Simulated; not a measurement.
## A computed series for hypothetical CdI2 type SiO2: pressure series

Start from SiO$_{2}$ in the CdI2 type structure (space group P-3m1, No. 164; a = 2.6861 Å, c = 4.6018 Å; a hypothetical phase, not in the database extracts checked; layered, stacked along the Cartesian z axis).

Cell and atoms are relaxed at each pressure.

All numbers come from plane-wave PAW DFT at the PBE-D3(BJ) level (unnamed code 420 eV), no spin-orbit coupling, earlier PAW set.

| change | lattice parameter a | c/a ratio | band gap |
|---|---|---|---|
| base | 2.686 Å | 1.713 | 6.16 eV |
| pressure −1 GPa | 2.690 Å | 1.765 | 6.17 eV |
| pressure 3 GPa | 2.676 Å | 1.640 | 6.19 eV |
| pressure 7 GPa | 2.663 Å | 1.590 | 6.25 eV |
| pressure 30 GPa | 2.609 Å | 1.486 | 6.72 eV |
| pressure 50 GPa | 2.573 Å | 1.450 | 7.10 eV |
| pressure 75 GPa | 2.535 Å | 1.426 | 7.29 eV |
| pressure 100 GPa | 2.502 Å | 1.411 | 7.17 eV |

From pressure 50 GPa on, the axis ratios lie over 15 % from the base's, so the cell there is far from its starting form. Load acts through the strain it causes; cell and atoms are relaxed under it. Stability against distortions was not tested. No other phases were tried under pressure.
